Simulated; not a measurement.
Base system: C in the diamond structure (space group Fd-3m, No. 227; a = 3.5538 Å). Axes: x, y, z lie along the cube axes.

Calculations: unnamed code, PBEsol, PAW, cutoff 420 eV, scalar-relativistic without spin-orbit coupling.

Strains are applied to the cell and any free atomic positions relax; under biaxial strain the out-of-plane vector relaxes too.

One change was made to it. Results:

The band gap drops by 0.66 eV to 3.37 eV; the shortest interatomic distance falls by 0.020 bohr to 2.888 bohr.

Task: Which of these changes matches the shifts?
(A) biaxial strain −4.85 %, plane normal [111], relaxed out of plane
(B) isotropic strain +0.23 %
(C) strain tensor (xx, yy, zz, yz, xz, xy) = (−1.72, +0.06, +0.36, −0.31, +1.67, −0.98) %
(D) strain tensor (xx, yy, zz, yz, xz, xy) = (+1.41, −1.82, −0.11, −0.09, +0.87, −0.05) %

Result: D, strain tensor (xx, yy, zz, yz, xz, xy) = (+1.41, −1.82, −0.11, −0.09, +0.87, −0.05) %. For comparison, the band gap in the other runs: strain tensor (xx, yy, zz, yz, xz, xy) = (−1.72, +0.06, +0.36, −0.31, +1.67, −0.98) % gives 3.53 eV; biaxial strain −4.85 %, plane normal [111], relaxed out of plane gives 3.86 eV; isotropic strain +0.23 % gives 4.02 eV.

No phonon test of stability was made.
